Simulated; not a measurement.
Structure of liquid or glassy (it is in mid-quench) alumina (Al$_{32}$O$_{48}$) (periodic cell): The frame is taken from the quench, at a set temperature of 1350 K (mean kinetic temperature of the ramp that ends there 1576 K), run with the CHGNet potential and a short-range wall. O atoms were pushed apart under 1.9 Å during the dynamics, to hinder bonds among them. The volume is set by the preparation, not predicted. It is a model cell: composition and starting density were chosen by hand, and all elements were melted together. The stretch lasted under a few ps.

```yaml
crystal:
  lattice:
    - [9.77538, 0.00000, 0.00000]
    - [0.00000, 9.77538, 0.00000]
    - [0.00000, 0.00000, 9.77538]
  atoms:
    - { symbol: Al, position: [0.61196, 0.11789, 0.37424] }
    - { symbol: Al, position: [0.10397, 0.53285, 0.99321] }
    - { symbol: Al, position: [0.71798, 0.60685, 0.37006] }
    - { symbol: Al, position: [0.80256, 0.30498, 0.67580] }
    - { symbol: Al, position: [0.83887, 0.37838, 0.94128] }
    - { symbol: Al, position: [0.33022, 0.97734, 0.80902] }
    - { symbol: Al, position: [0.26773, 0.74065, 0.58294] }
    - { symbol: Al, position: [0.21079, 0.87222, 0.30187] }
    - { symbol: Al, position: [0.98047, 0.51696, 0.67939] }
    - { symbol: Al, position: [0.07946, 0.81505, 0.82073] }
    - { symbol: Al, position: [0.82437, 0.81533, 0.64101] }
    - { symbol: Al, position: [0.81570, 0.13461, 0.14410] }
    - { symbol: Al, position: [0.86700, 0.84582, 0.36565] }
    - { symbol: Al, position: [0.61361, 0.03445, 0.64644] }
    - { symbol: Al, position: [0.56226, 0.58725, 0.63954] }
    - { symbol: Al, position: [0.40063, 0.07731, 0.15101] }
    - { symbol: Al, position: [0.42916, 0.64778, 0.12215] }
    - { symbol: Al, position: [0.51317, 0.34731, 0.83962] }
    - { symbol: Al, position: [0.04847, 0.06839, 0.66867] }
    - { symbol: Al, position: [0.60466, 0.35984, 0.14543] }
    - { symbol: Al, position: [0.09941, 0.15141, 0.15448] }
    - { symbol: Al, position: [0.90855, 0.10961, 0.44747] }
    - { symbol: Al, position: [0.32643, 0.38176, 0.06129] }
    - { symbol: Al, position: [0.61203, 0.87029, 0.88436] }
    - { symbol: Al, position: [0.26454, 0.13877, 0.47846] }
    - { symbol: Al, position: [0.98149, 0.84478, 0.12860] }
    - { symbol: Al, position: [0.66068, 0.84247, 0.17153] }
    - { symbol: Al, position: [0.85421, 0.04813, 0.86708] }
    - { symbol: Al, position: [0.47899, 0.81514, 0.41147] }
    - { symbol: Al, position: [0.28432, 0.44141, 0.72715] }
    - { symbol: Al, position: [0.92221, 0.41693, 0.27734] }
    - { symbol: Al, position: [0.14689, 0.42477, 0.47041] }
    - { symbol: O, position: [0.84624, 0.45077, 0.77887] }
    - { symbol: O, position: [0.53550, 0.00573, 0.22087] }
    - { symbol: O, position: [0.82647, 0.71112, 0.47827] }
    - { symbol: O, position: [0.45241, 0.25233, 0.13531] }
    - { symbol: O, position: [0.50188, 0.96755, 0.78787] }
    - { symbol: O, position: [0.35151, 0.77819, 0.23460] }
    - { symbol: O, position: [0.97579, 0.46237, 0.07918] }
    - { symbol: O, position: [0.30265, 0.89632, 0.47015] }
    - { symbol: O, position: [0.66900, 0.51097, 0.50782] }
    - { symbol: O, position: [0.99650, 0.02921, 0.08188] }
    - { symbol: O, position: [0.85552, 0.20510, 0.96175] }
    - { symbol: O, position: [0.59892, 0.73191, 0.29568] }
    - { symbol: O, position: [0.66401, 0.72233, 0.72678] }
    - { symbol: O, position: [0.96011, 0.40533, 0.52307] }
    - { symbol: O, position: [0.91626, 0.17894, 0.72011] }
    - { symbol: O, position: [0.56300, 0.74318, 0.03795] }
    - { symbol: O, position: [0.26416, 0.56434, 0.07398] }
    - { symbol: O, position: [0.92874, 0.21382, 0.27705] }
    - { symbol: O, position: [0.05415, 0.80981, 0.29016] }
    - { symbol: O, position: [0.04532, 0.72639, 0.99209] }
    - { symbol: O, position: [0.74298, 0.96303, 0.99317] }
    - { symbol: O, position: [0.43646, 0.67624, 0.54961] }
    - { symbol: O, position: [0.60031, 0.93192, 0.48483] }
    - { symbol: O, position: [0.47645, 0.48157, 0.17677] }
    - { symbol: O, position: [0.97180, 0.72259, 0.67937] }
    - { symbol: O, position: [0.77934, 0.00326, 0.29811] }
    - { symbol: O, position: [0.76493, 0.49303, 0.24158] }
    - { symbol: O, position: [0.74795, 0.16907, 0.51949] }
    - { symbol: O, position: [0.17190, 0.28301, 0.07053] }
    - { symbol: O, position: [0.59365, 0.23836, 0.72946] }
    - { symbol: O, position: [0.09691, 0.47216, 0.31026] }
    - { symbol: O, position: [0.74229, 0.97062, 0.75633] }
    - { symbol: O, position: [0.26032, 0.83209, 0.75175] }
    - { symbol: O, position: [0.23488, 0.06162, 0.26753] }
    - { symbol: O, position: [0.11614, 0.50199, 0.81054] }
    - { symbol: O, position: [0.91768, 0.94168, 0.54609] }
    - { symbol: O, position: [0.82824, 0.77288, 0.19303] }
    - { symbol: O, position: [0.07865, 0.13463, 0.48119] }
    - { symbol: O, position: [0.01181, 0.96504, 0.81039] }
    - { symbol: O, position: [0.44987, 0.17135, 0.44260] }
    - { symbol: O, position: [0.46961, 0.48886, 0.73291] }
    - { symbol: O, position: [0.34816, 0.02303, 0.99599] }
    - { symbol: O, position: [0.24666, 0.07830, 0.67333] }
    - { symbol: O, position: [0.18192, 0.57441, 0.58094] }
    - { symbol: O, position: [0.67707, 0.22582, 0.23245] }
    - { symbol: O, position: [0.35112, 0.36105, 0.87378] }
    - { symbol: O, position: [0.65121, 0.36286, 0.97031] }
    - { symbol: O, position: [0.25142, 0.32815, 0.58633] }
```

The numbers are results of PBE, scalar-relativistic without spin-orbit coupling (plane waves to 420 eV, PAW), not measurements. Sampling: the zone centre alone; Fermi-Dirac width 0.1 eV; no spin polarisation.

Q: What static pressure (without the ions' kinetic part) does the frame have on this sampling and cutoff?

A: -1.00 GPa

Q: Give the DFT forces beside those of the CHGNet potential, and the mean absolute difference of the components.

A: 
```json
[
 {"atom": "Al1", "Fx": "-0.80", "Fy": "-0.71", "Fz": "-0.70", "Fx CHGNet": "-0.71", "Fy CHGNet": "-0.75", "Fz CHGNet": "-0.88"},
 {"atom": "Al2", "Fx": "1.09", "Fy": "2.36", "Fz": "0.03", "Fx CHGNet": "1.44", "Fy CHGNet": "2.28", "Fz CHGNet": "0.08"},
 {"atom": "Al3", "Fx": "-0.97", "Fy": "-0.29", "Fz": "0.69", "Fx CHGNet": "-0.72", "Fy CHGNet": "-0.05", "Fz CHGNet": "0.48"},
 {"atom": "Al4", "Fx": "-2.97", "Fy": "-1.18", "Fz": "-3.98", "Fx CHGNet": "-2.85", "Fy CHGNet": "-0.89", "Fz CHGNet": "-3.34"},
 {"atom": "Al5", "Fx": "0.11", "Fy": "1.59", "Fz": "2.90", "Fx CHGNet": "0.03", "Fy CHGNet": "1.30", "Fz CHGNet": "2.63"},
 {"atom": "Al6", "Fx": "0.09", "Fy": "4.18", "Fz": "2.11", "Fx CHGNet": "0.04", "Fy CHGNet": "3.78", "Fz CHGNet": "2.07"},
 {"atom": "Al7", "Fx": "1.05", "Fy": "-0.29", "Fz": "0.46", "Fx CHGNet": "0.80", "Fy CHGNet": "-0.23", "Fz CHGNet": "0.67"},
 {"atom": "Al8", "Fx": "4.63", "Fy": "1.15", "Fz": "0.75", "Fx CHGNet": "4.62", "Fy CHGNet": "1.08", "Fz CHGNet": "0.54"},
 {"atom": "Al9", "Fx": "1.86", "Fy": "2.82", "Fz": "-1.40", "Fx CHGNet": "1.68", "Fy CHGNet": "2.85", "Fz CHGNet": "-1.39"},
 {"atom": "Al10", "Fx": "0.91", "Fy": "-6.09", "Fz": "0.42", "Fx CHGNet": "1.02", "Fy CHGNet": "-5.63", "Fz CHGNet": "0.25"},
 {"atom": "Al11", "Fx": "-2.69", "Fy": "-1.78", "Fz": "0.14", "Fx CHGNet": "-2.35", "Fy CHGNet": "-1.65", "Fz CHGNet": "0.21"},
 {"atom": "Al12", "Fx": "-0.81", "Fy": "-1.18", "Fz": "0.56", "Fx CHGNet": "-0.79", "Fy CHGNet": "-0.97", "Fz CHGNet": "0.39"},
 {"atom": "Al13", "Fx": "0.74", "Fy": "-0.27", "Fz": "0.62", "Fx CHGNet": "0.57", "Fy CHGNet": "-0.30", "Fz CHGNet": "0.62"},
 {"atom": "Al14", "Fx": "-1.03", "Fy": "2.25", "Fz": "-0.48", "Fx CHGNet": "-1.05", "Fy CHGNet": "1.89", "Fz CHGNet": "-0.32"},
 {"atom": "Al15", "Fx": "4.25", "Fy": "2.75", "Fz": "-3.17", "Fx CHGNet": "4.34", "Fy CHGNet": "2.76", "Fz CHGNet": "-3.11"},
 {"atom": "Al16", "Fx": "-1.46", "Fy": "2.27", "Fz": "-0.86", "Fx CHGNet": "-1.33", "Fy CHGNet": "2.07", "Fz CHGNet": "-0.89"},
 {"atom": "Al17", "Fx": "-0.93", "Fy": "0.42", "Fz": "1.55", "Fx CHGNet": "-0.98", "Fy CHGNet": "0.48", "Fz CHGNet": "1.33"},
 {"atom": "Al18", "Fx": "4.46", "Fy": "-0.49", "Fz": "-0.55", "Fx CHGNet": "4.21", "Fy CHGNet": "-0.36", "Fz CHGNet": "-0.64"},
 {"atom": "Al19", "Fx": "2.61", "Fy": "1.18", "Fz": "-1.90", "Fx CHGNet": "2.34", "Fy CHGNet": "0.81", "Fz CHGNet": "-2.02"},
 {"atom": "Al20", "Fx": "-1.46", "Fy": "0.73", "Fz": "1.40", "Fx CHGNet": "-0.90", "Fy CHGNet": "0.69", "Fz CHGNet": "1.30"},
 {"atom": "Al21", "Fx": "1.33", "Fy": "1.03", "Fz": "1.29", "Fx CHGNet": "1.28", "Fy CHGNet": "1.15", "Fz CHGNet": "1.38"},
 {"atom": "Al22", "Fx": "-2.51", "Fy": "0.69", "Fz": "-1.39", "Fx CHGNet": "-2.06", "Fy CHGNet": "0.47", "Fz CHGNet": "-1.18"},
 {"atom": "Al23", "Fx": "0.56", "Fy": "-1.44", "Fz": "1.94", "Fx CHGNet": "0.34", "Fy CHGNet": "-1.01", "Fz CHGNet": "1.48"},
 {"atom": "Al24", "Fx": "1.76", "Fy": "-2.33", "Fz": "0.07", "Fx CHGNet": "1.60", "Fy CHGNet": "-1.96", "Fz CHGNet": "0.04"},
 {"atom": "Al25", "Fx": "2.93", "Fy": "0.05", "Fz": "2.16", "Fx CHGNet": "2.64", "Fy CHGNet": "0.08", "Fz CHGNet": "1.86"},
 {"atom": "Al26", "Fx": "-0.15", "Fy": "-1.36", "Fz": "-2.79", "Fx CHGNet": "0.04", "Fy CHGNet": "-1.20", "Fz CHGNet": "-2.50"},
 {"atom": "Al27", "Fx": "-1.14", "Fy": "2.05", "Fz": "-1.71", "Fx CHGNet": "-0.99", "Fy CHGNet": "1.94", "Fz CHGNet": "-1.43"},
 {"atom": "Al28", "Fx": "0.65", "Fy": "1.56", "Fz": "0.88", "Fx CHGNet": "0.70", "Fy CHGNet": "1.24", "Fz CHGNet": "0.73"},
 {"atom": "Al29", "Fx": "-0.72", "Fy": "-0.24", "Fz": "-0.25", "Fx CHGNet": "-0.60", "Fy CHGNet": "-0.26", "Fz CHGNet": "-0.27"},
 {"atom": "Al30", "Fx": "-0.90", "Fy": "0.27", "Fz": "-1.18", "Fx CHGNet": "-0.79", "Fy CHGNet": "0.33", "Fz CHGNet": "-1.05"},
 {"atom": "Al31", "Fx": "2.73", "Fy": "-0.20", "Fz": "-1.09", "Fx CHGNet": "2.32", "Fy CHGNet": "-0.05", "Fz CHGNet": "-0.86"},
 {"atom": "Al32", "Fx": "-0.84", "Fy": "0.97", "Fz": "0.99", "Fx CHGNet": "-0.78", "Fy CHGNet": "0.65", "Fz CHGNet": "0.89"},
 {"atom": "O33", "Fx": "-0.79", "Fy": "-0.68", "Fz": "-0.14", "Fx CHGNet": "-0.69", "Fy CHGNet": "-0.68", "Fz CHGNet": "-0.06"},
 {"atom": "O34", "Fx": "2.82", "Fy": "-3.25", "Fz": "1.57", "Fx CHGNet": "2.67", "Fy CHGNet": "-3.08", "Fz CHGNet": "1.53"},
 {"atom": "O35", "Fx": "-0.35", "Fy": "1.16", "Fz": "-1.77", "Fx CHGNet": "-0.42", "Fy CHGNet": "1.34", "Fz CHGNet": "-1.82"},
 {"atom": "O36", "Fx": "-2.34", "Fy": "-0.55", "Fz": "-1.69", "Fx CHGNet": "-2.32", "Fy CHGNet": "-0.34", "Fz CHGNet": "-1.46"},
 {"atom": "O37", "Fx": "0.30", "Fy": "0.24", "Fz": "-1.78", "Fx CHGNet": "0.40", "Fy CHGNet": "0.17", "Fz CHGNet": "-1.73"},
 {"atom": "O38", "Fx": "-0.44", "Fy": "0.06", "Fz": "0.84", "Fx CHGNet": "-0.47", "Fy CHGNet": "0.11", "Fz CHGNet": "0.92"},
 {"atom": "O39", "Fx": "-4.65", "Fy": "-2.19", "Fz": "-1.06", "Fx CHGNet": "-4.48", "Fy CHGNet": "-2.09", "Fz CHGNet": "-1.05"},
 {"atom": "O40", "Fx": "-1.30", "Fy": "-1.85", "Fz": "-0.43", "Fx CHGNet": "-1.04", "Fy CHGNet": "-1.72", "Fz CHGNet": "-0.57"},
 {"atom": "O41", "Fx": "-1.44", "Fy": "-0.60", "Fz": "2.08", "Fx CHGNet": "-1.44", "Fy CHGNet": "-0.76", "Fz CHGNet": "2.16"},
 {"atom": "O42", "Fx": "-1.05", "Fy": "-2.31", "Fz": "0.91", "Fx CHGNet": "-1.06", "Fy CHGNet": "-2.06", "Fz CHGNet": "0.98"},
 {"atom": "O43", "Fx": "-0.06", "Fy": "-0.76", "Fz": "2.21", "Fx CHGNet": "-0.01", "Fy CHGNet": "-0.65", "Fz CHGNet": "1.90"},
 {"atom": "O44", "Fx": "-0.28", "Fy": "-1.07", "Fz": "2.25", "Fx CHGNet": "-0.30", "Fy CHGNet": "-1.05", "Fz CHGNet": "2.18"},
 {"atom": "O45", "Fx": "0.52", "Fy": "1.01", "Fz": "0.63", "Fx CHGNet": "0.34", "Fy CHGNet": "1.03", "Fz CHGNet": "0.63"},
 {"atom": "O46", "Fx": "-0.44", "Fy": "0.41", "Fz": "2.32", "Fx CHGNet": "-0.39", "Fy CHGNet": "0.32", "Fz CHGNet": "2.34"},
 {"atom": "O47", "Fx": "0.93", "Fy": "-0.54", "Fz": "0.47", "Fx CHGNet": "0.98", "Fy CHGNet": "-0.43", "Fz CHGNet": "0.59"},
 {"atom": "O48", "Fx": "0.38", "Fy": "1.97", "Fz": "-1.88", "Fx CHGNet": "0.54", "Fy CHGNet": "1.84", "Fz CHGNet": "-1.82"},
 {"atom": "O49", "Fx": "0.21", "Fy": "-0.83", "Fz": "-1.82", "Fx CHGNet": "0.29", "Fy CHGNet": "-0.98", "Fz CHGNet": "-1.76"},
 {"atom": "O50", "Fx": "1.93", "Fy": "0.94", "Fz": "-1.28", "Fx CHGNet": "1.94", "Fy CHGNet": "0.71", "Fz CHGNet": "-1.27"},
 {"atom": "O51", "Fx": "-1.97", "Fy": "0.82", "Fz": "0.58", "Fx CHGNet": "-2.22", "Fy CHGNet": "0.62", "Fz CHGNet": "0.47"},
 {"atom": "O52", "Fx": "0.37", "Fy": "1.90", "Fz": "-1.25", "Fx CHGNet": "0.32", "Fy CHGNet": "1.65", "Fz CHGNet": "-1.24"},
 {"atom": "O53", "Fx": "-0.63", "Fy": "-0.74", "Fz": "2.04", "Fx CHGNet": "-0.73", "Fy CHGNet": "-0.63", "Fz CHGNet": "2.14"},
 {"atom": "O54", "Fx": "-0.90", "Fy": "2.43", "Fz": "-1.70", "Fx CHGNet": "-1.00", "Fy CHGNet": "2.32", "Fz CHGNet": "-1.64"},
 {"atom": "O55", "Fx": "0.00", "Fy": "1.41", "Fz": "1.85", "Fx CHGNet": "0.02", "Fy CHGNet": "1.21", "Fz CHGNet": "1.79"},
 {"atom": "O56", "Fx": "0.01", "Fy": "1.91", "Fz": "-0.93", "Fx CHGNet": "0.18", "Fy CHGNet": "1.54", "Fz CHGNet": "-0.73"},
 {"atom": "O57", "Fx": "2.02", "Fy": "-1.24", "Fz": "3.30", "Fx CHGNet": "2.06", "Fy CHGNet": "-1.26", "Fz CHGNet": "3.31"},
 {"atom": "O58", "Fx": "2.13", "Fy": "-0.49", "Fz": "0.62", "Fx CHGNet": "1.89", "Fy CHGNet": "-0.58", "Fz CHGNet": "0.39"},
 {"atom": "O59", "Fx": "-0.04", "Fy": "-0.89", "Fz": "0.08", "Fx CHGNet": "-0.27", "Fy CHGNet": "-1.07", "Fz CHGNet": "-0.24"},
 {"atom": "O60", "Fx": "-0.48", "Fy": "0.15", "Fz": "-0.11", "Fx CHGNet": "-0.50", "Fy CHGNet": "0.25", "Fz CHGNet": "0.01"},
 {"atom": "O61", "Fx": "0.55", "Fy": "0.41", "Fz": "0.10", "Fx CHGNet": "0.64", "Fy CHGNet": "0.20", "Fz CHGNet": "0.13"},
 {"atom": "O62", "Fx": "2.79", "Fy": "-1.55", "Fz": "-1.10", "Fx CHGNet": "2.73", "Fy CHGNet": "-1.47", "Fz CHGNet": "-1.26"},
 {"atom": "O63", "Fx": "-0.44", "Fy": "-0.83", "Fz": "-0.06", "Fx CHGNet": "-0.42", "Fy CHGNet": "-0.97", "Fz CHGNet": "0.11"},
 {"atom": "O64", "Fx": "0.50", "Fy": "-1.84", "Fz": "-2.49", "Fx CHGNet": "0.54", "Fy CHGNet": "-1.70", "Fz CHGNet": "-2.35"},
 {"atom": "O65", "Fx": "-3.24", "Fy": "-4.26", "Fz": "-0.23", "Fx CHGNet": "-3.02", "Fy CHGNet": "-4.07", "Fz CHGNet": "-0.38"},
 {"atom": "O66", "Fx": "-0.70", "Fy": "0.07", "Fz": "-0.83", "Fx CHGNet": "-0.81", "Fy CHGNet": "0.01", "Fz CHGNet": "-0.77"},
 {"atom": "O67", "Fx": "0.40", "Fy": "-0.50", "Fz": "0.59", "Fx CHGNet": "0.23", "Fy CHGNet": "-0.64", "Fz CHGNet": "0.64"},
 {"atom": "O68", "Fx": "0.76", "Fy": "1.71", "Fz": "-1.76", "Fx CHGNet": "0.69", "Fy CHGNet": "1.77", "Fz CHGNet": "-1.60"},
 {"atom": "O69", "Fx": "0.36", "Fy": "0.54", "Fz": "-0.08", "Fx CHGNet": "0.30", "Fy CHGNet": "0.62", "Fz CHGNet": "0.00"},
 {"atom": "O70", "Fx": "0.90", "Fy": "-0.31", "Fz": "0.96", "Fx CHGNet": "0.89", "Fy CHGNet": "-0.28", "Fz CHGNet": "1.03"},
 {"atom": "O71", "Fx": "-1.13", "Fy": "2.44", "Fz": "0.91", "Fx CHGNet": "-1.15", "Fy CHGNet": "2.42", "Fz CHGNet": "0.77"},
 {"atom": "O72", "Fx": "-1.17", "Fy": "-0.82", "Fz": "0.24", "Fx CHGNet": "-1.32", "Fy CHGNet": "-0.80", "Fz CHGNet": "0.19"},
 {"atom": "O73", "Fx": "-1.66", "Fy": "-0.77", "Fz": "1.14", "Fx CHGNet": "-1.79", "Fy CHGNet": "-1.06", "Fz CHGNet": "1.22"},
 {"atom": "O74", "Fx": "-1.71", "Fy": "-1.50", "Fz": "-2.95", "Fx CHGNet": "-1.63", "Fy CHGNet": "-1.18", "Fz CHGNet": "-2.71"},
 {"atom": "O75", "Fx": "-1.62", "Fy": "-0.30", "Fz": "0.57", "Fx CHGNet": "-1.63", "Fy CHGNet": "-0.19", "Fz CHGNet": "0.58"},
 {"atom": "O76", "Fx": "0.47", "Fy": "1.27", "Fz": "-0.01", "Fx CHGNet": "0.49", "Fy CHGNet": "1.16", "Fz CHGNet": "-0.10"},
 {"atom": "O77", "Fx": "1.86", "Fy": "-0.44", "Fz": "-0.15", "Fx CHGNet": "1.82", "Fy CHGNet": "-0.38", "Fz CHGNet": "-0.03"},
 {"atom": "O78", "Fx": "-3.81", "Fy": "-1.47", "Fz": "3.71", "Fx CHGNet": "-3.94", "Fy CHGNet": "-1.23", "Fz CHGNet": "3.61"},
 {"atom": "O79", "Fx": "0.49", "Fy": "1.52", "Fz": "-0.47", "Fx CHGNet": "0.42", "Fy CHGNet": "1.49", "Fz CHGNet": "-0.56"},
 {"atom": "O80", "Fx": "-0.45", "Fy": "-0.27", "Fz": "-1.56", "Fx CHGNet": "-0.40", "Fy CHGNet": "0.02", "Fz CHGNet": "-1.54"}
]
```
(forces in eV/Å)
Mean absolute difference 0.134 eV/Å against an r.m.s. DFT component of 1.64 eV/Å.
